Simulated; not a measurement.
KBr (rock salt type) under epitaxial strain on (001)

In-plane vectors held, the normal and the atoms relaxed at PBE; strains carry about 0.1 % of mesh error. Materials are held in the type named, stable or not.

Values marked by level come from PBE (plane waves to 420 eV, PAW); r2SCAN (plane waves to 500 eV, PAW); PBE with spin-orbit coupling (plane waves to 420 eV, PAW); HSE06 (plane waves to 420 eV, PAW); HSE06 with spin-orbit coupling (plane waves to 420 eV, PAW). Geometries and values that name no level are of the first. Values not marked SOC have no spin–orbit coupling; PBE gaps are too small against experiment. HSE06 ran on meshes of its own (4×4×3); its edges and gaps are taken over the mesh and over extra points off it, mostly where PBE has its edges.

```tsv
in-plane lattice of	strain a1 (%)	strain a2 (%)	strain along the normal (%)	PBE gap (eV)	HSE06 gap (eV)	HSE06+SOC gap (eV)
CaTe	-4.63	-4.63	+1.64	4.50	–	–
NaI	-2.57	-2.57	+0.93	4.42	5.59	5.41
PbTe	-1.99	-1.99	+0.71	4.40	5.56	–
BaSe	-0.67	-0.67	+0.29	4.34	–	–
SrTe	+0.26	+0.26	___	___	5.46	–
```

### Question
Fill in the missing entries.

### Answer

- SrTe, strain along the normal (%): -0.03
- SrTe, PBE gap (eV): 4.30
